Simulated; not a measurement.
Starting geometry of a relaxation of a model of amorphous Ti$_{20}$O$_{43}$In$_{2}$, as a machine-learned potential (CHGNet) left it. It is a model cell: composition and starting density were chosen by hand, and all elements were melted together.

```yaml
crystal:
  lattice:
    - [9.30374, 0.00000, 0.00000]
    - [0.00000, 9.30374, 0.00000]
    - [0.00000, 0.00000, 9.30374]
  atoms:
    - { symbol: Ti, position: [0.37526, 0.85477, 0.82008] }
    - { symbol: Ti, position: [0.20700, 0.88522, 0.51461] }
    - { symbol: Ti, position: [0.89179, 0.63893, 0.40695] }
    - { symbol: Ti, position: [0.48154, 0.71772, 0.10787] }
    - { symbol: Ti, position: [0.00918, 0.99716, 0.27986] }
    - { symbol: Ti, position: [0.00688, 0.42324, 0.92068] }
    - { symbol: Ti, position: [0.41474, 0.05879, 0.31983] }
    - { symbol: Ti, position: [0.50612, 0.74233, 0.47270] }
    - { symbol: Ti, position: [0.97990, 0.81073, 0.72570] }
    - { symbol: Ti, position: [0.38068, 0.20629, 0.63196] }
    - { symbol: Ti, position: [0.01280, 0.16377, 0.63866] }
    - { symbol: Ti, position: [0.15203, 0.48894, 0.57508] }
    - { symbol: Ti, position: [0.75580, 0.96317, 0.48752] }
    - { symbol: Ti, position: [0.71209, 0.72286, 0.86842] }
    - { symbol: Ti, position: [0.12369, 0.35904, 0.21153] }
    - { symbol: Ti, position: [0.84264, 0.31947, 0.38238] }
    - { symbol: Ti, position: [0.54442, 0.13234, 0.95830] }
    - { symbol: Ti, position: [0.65260, 0.44150, 0.09681] }
    - { symbol: Ti, position: [0.93348, 0.10896, 0.95379] }
    - { symbol: Ti, position: [0.39755, 0.42218, 0.35910] }
    - { symbol: O, position: [0.00410, 0.77159, 0.28488] }
    - { symbol: O, position: [0.01922, 0.96895, 0.07907] }
    - { symbol: O, position: [0.80452, 0.17038, 0.53560] }
    - { symbol: O, position: [0.93719, 0.48181, 0.28794] }
    - { symbol: O, position: [0.82501, 0.43378, 0.99256] }
    - { symbol: O, position: [0.54163, 0.32573, 0.98584] }
    - { symbol: O, position: [0.11790, 0.51303, 0.06661] }
    - { symbol: O, position: [0.22198, 0.98356, 0.31551] }
    - { symbol: O, position: [0.33218, 0.40672, 0.58758] }
    - { symbol: O, position: [0.98504, 0.01023, 0.79390] }
    - { symbol: O, position: [0.74031, 0.09224, 0.96932] }
    - { symbol: O, position: [0.55303, 0.21849, 0.73008] }
    - { symbol: O, position: [0.33593, 0.02414, 0.55365] }
    - { symbol: O, position: [0.66015, 0.56534, 0.78377] }
    - { symbol: O, position: [0.48884, 0.07725, 0.14243] }
    - { symbol: O, position: [0.56956, 0.97638, 0.45469] }
    - { symbol: O, position: [0.18958, 0.83458, 0.72354] }
    - { symbol: O, position: [0.06662, 0.25502, 0.01418] }
    - { symbol: O, position: [0.78547, 0.84580, 0.69408] }
    - { symbol: O, position: [0.81519, 0.99570, 0.30365] }
    - { symbol: O, position: [0.29744, 0.72449, 0.46774] }
    - { symbol: O, position: [0.52318, 0.55244, 0.44566] }
    - { symbol: O, position: [0.29357, 0.27203, 0.22682] }
    - { symbol: O, position: [0.01565, 0.67276, 0.56261] }
    - { symbol: O, position: [0.46255, 0.52517, 0.17855] }
    - { symbol: O, position: [0.73222, 0.75185, 0.43056] }
    - { symbol: O, position: [0.20846, 0.48960, 0.35717] }
    - { symbol: O, position: [0.18970, 0.19527, 0.70447] }
    - { symbol: O, position: [0.99924, 0.20596, 0.28377] }
    - { symbol: O, position: [0.55527, 0.83380, 0.93644] }
    - { symbol: O, position: [0.10886, 0.49874, 0.76636] }
    - { symbol: O, position: [0.01308, 0.97609, 0.51820] }
    - { symbol: O, position: [0.39016, 0.04584, 0.84966] }
    - { symbol: O, position: [0.93280, 0.72011, 0.89761] }
    - { symbol: O, position: [0.69378, 0.32932, 0.25592] }
    - { symbol: O, position: [0.67706, 0.65053, 0.07037] }
    - { symbol: O, position: [0.48198, 0.78130, 0.66891] }
    - { symbol: O, position: [0.47278, 0.81949, 0.26773] }
    - { symbol: O, position: [0.03677, 0.33741, 0.52751] }
    - { symbol: O, position: [0.90804, 0.27022, 0.78767] }
    - { symbol: O, position: [0.45787, 0.23227, 0.43161] }
    - { symbol: O, position: [0.30249, 0.76219, 0.00065] }
    - { symbol: O, position: [0.79240, 0.46780, 0.51191] }
    - { symbol: In, position: [0.71448, 0.36548, 0.69618] }
    - { symbol: In, position: [0.08808, 0.73754, 0.07815] }
```

Method: PBE, scalar-relativistic without spin-orbit coupling (plane waves to 420 eV, PAW). Sampling: the zone centre alone; Fermi-Dirac width 0.02 eV; no spin polarisation. The cell may change its shape at fixed volume.

Bonds are counted up to Ti-Ti 3.12 Å, Ti-O 2.56 Å, Ti-In 3.12 Å, O-O 1.58 Å, O-In 2.50 Å, In-In 3.12 Å. Two cations that share two anions don't count as bonded, nor two that share one unless they lie closer than Ti-Ti 3.04 Å, Ti-In 3.04 Å, In-In 3.04 Å.

### Question
What does the relaxation do?

### Answer
The energy falls by 27 meV/atom in 40 steps, and the largest force component goes from 0.53 to 0.020 eV/Å. The calculation finished and met its thresholds. Stress components of up to 1.1 GPa stay. Mean coordination at one set of cut-offs (metal atoms count anions alone where O, N, F or Cl are present): Ti 5.55 to 5.60, O 2.81 to 2.84, In 5.00 to 5.00.

### Question
Which 12 atoms move most, and how (Å, apart from the cell's own change and a common shift)?

### Answer

| atom | dx | dy | dz |
|---|---|---|---|
| O48 | 0.01 | -0.65 | -0.95 |
| O33 | 0.44 | -0.54 | 0.43 |
| Ti14 | -0.55 | 0.07 | -0.52 |
| O56 | -0.32 | 0.13 | -0.47 |
| O29 | 0.00 | -0.23 | 0.51 |
| O41 | -0.25 | -0.13 | 0.47 |
| O50 | -0.19 | 0.50 | -0.08 |
| O57 | 0.05 | -0.38 | 0.37 |
| Ti8 | -0.45 | -0.12 | 0.19 |
| O34 | 0.35 | -0.08 | -0.26 |
| O53 | -0.26 | 0.35 | -0.05 |
| Ti12 | 0.28 | 0.14 | 0.27 |
